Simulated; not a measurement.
Pt with two functionals, biaxial strain −4.01 %, plane normal [001], relaxed out of plane

The reference is Pt in the fcc (Cu type) structure (space group Fm-3m, No. 225; a = 3.9719 Å; relaxed with 0.1 eV smearing). Axes: x, y, z lie along the cube axes.

(Cell as relaxed with PBE.)

Levels (PAW, earlier PAW set): PBE (420 eV, no SOC); r2SCAN (500 eV, no spin-orbit coupling).

Each level relaxes its own structure.

```tsv
base	PBE	r2SCAN
volume per atom	15.66 Å³	15.31 Å³
lattice parameter a	3.972 Å	3.942 Å
band gap	zero	zero
```

Perturbation: compressive biaxial strain of 4.01 % in the plane normal to [001], as in epitaxy on a mismatched substrate; the out-of-plane cell vector and the atoms relax.

```json
[
 {"quantity": "energy relative to the base (free energy F)", "PBE": "+44 meV/atom", "r2SCAN": "…"},
 {"quantity": "volume per atom", "PBE": "15.25 Å³", "r2SCAN": "…"},
 {"quantity": "band gap", "PBE": "zero", "r2SCAN": "…"},
 {"quantity": "pressure (mean of the normal stresses, compression positive)", "PBE": "8.3 GPa", "r2SCAN": "…"}
]
```

**Question.** Given the PBE results, estimate those of r2SCAN.

**Answer.** 
- energy relative to the base (free energy F), r2SCAN: +46 meV/atom
- volume per atom, r2SCAN: 14.92 Å³
- band gap, r2SCAN: zero
- pressure (mean of the normal stresses, compression positive), r2SCAN: 8.8 GPa

PBE's energy relative to the base lies 1.7 meV/atom below r2SCAN's; PBE's volume per atom lies 0.33 Å³ above r2SCAN's (2.2 %); PBE's pressure lies 0.5 GPa below r2SCAN's; the two agree on the band gap. Neither level is exact; r2SCAN is the comparison here, not a measurement.

Whether these cells are dynamically stable was not tested. The final runs are not spin-polarised.
